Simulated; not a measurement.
Functionals compared on Cl on the 1x1 (100) surface of rock-salt ZrC (cut with top plane C + Zr), one in a 2x2 cell, started at the site 'hollow C-C-Zr-Zr', in the program (plane waves, PAW). The structure was relaxed with PBE; the other rows are single points on it, each with its references at the same level. Cutoff 420 eV (500 eV for r2SCAN).

Host crystal: rock-salt ZrC, a metal or without a clear band gap (PBE).

Slab: 33 atoms, 7.0 Å thick at the start under the adsorbate (thin: gaps and levels are the slab's own); k 4x4x1, smearing 0.1 eV, dipole-corrected; 16 atoms held, the rest relaxed; symmetry of the start imposed; no spin, no spin-orbit, no U, no dispersion correction. At the end it is bonded to 2 Zr. In PBE this state lies 0.04 eV over the lowest of the starts that converged ('bridge C-Zr (span 2.4 Å)'). These notes are the PBE run's. Adsorption energies are against ½ Cl2(g). A negative adsorption energy means that the adsorbate is more stable on the surface than in its reference.

| functional | adsorption energy (eV) | work function of the top face (eV) | change of the work function (eV) | rough cost of the single point |
|---|---|---|---|---|
| PBE | -1.44 | 5.29 | 1.36 | – |
| RPBE | -1.30 | 5.17 | 1.40 | about 4 core-minutes (a rough figure) |
| r2SCAN | -1.69 | 5.44 | 1.44 | very roughly 7 core-minutes |

The program is a first-principles code.
